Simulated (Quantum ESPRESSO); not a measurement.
**A short convergence ladder for CdSe (zinc blende, R3m with one atom displaced, 2 atoms in the cell)**

```
CdSe
1.0
    2.14969    -1.24113     3.51043
    0.00000     2.48225     3.51043
   -2.14969    -1.24113     3.51043
Cd Se
1 1
Direct
  0.00475   0.00475   0.00475
  0.25000   0.25000   0.25000
```

Base method: LDA (PZ), PSlibrary ultrasoft (LDA) pseudopotentials (plane waves; Quantum ESPRESSO).

Base settings: ecutwfc = 45 Ry; ecutrho = 540 Ry; occupations = smearing; smearing = fermi-dirac; degauss = 0.000734986 Ry; potentials = {Cd: Cd.pz-n-rrkjus_psl.1.0.0.UPF, Se: Se.pz-n-rrkjus_psl.1.0.0.UPF}; K_POINTS = automatic 3 3 3 0 0 0; conv_thr = 1e-11 Ry; mixing_beta = 0.3.

**The width of Fermi-Dirac smearing**

The mesh stays at the base's, so the ladder's end is converged at best in this setting alone.

Only quantities that move along the ladder and can be compared are tabulated; the gap is left out on so coarse a mesh.

| degauss | free energy less the last step's (meV/atom) | pressure (GPa) | largest difference of a force vector from the last step's (eV/Å) |
|---|---|---|---|
| 0.073499 Ry | -430.75 | 1.62 | 0.009 |
| 0.036749 Ry | -68.91 | -0.61 | 0.004 |
| 0.0147 Ry | -11.16 | -1.16 | 0.006 |
| 0.0073499 Ry | -2.85 | -1.30 | 0.003 |
| 0.00147 Ry | 0.00 | -1.45 | 0.000 |

Widest degauss that holds the free energy within 5 meV/atom of the last step, with all finer ones: 0.0073499 Ry. The last step is settled: the base run, with a still narrower smearing, gives the same free energy.

Widest degauss that holds the pressure within 1 GPa of the last step, with all finer ones: 0.036749 Ry; the step before is off by 3.1 GPa.

Widest degauss that holds the forces within 0.005 eV/Å of the last step, with all finer ones: 0.0073499 Ry. The wider 0.036749 Ry also falls within it, but only by chance, as the step after it does not. The base run's forces agree with the last step's.

On the base run: the starting cell has typed, rounded lattice constants, without a prior relaxation at this level. Its lattice was rescaled by up to half a per cent. One atom was moved a little off its site on purpose.
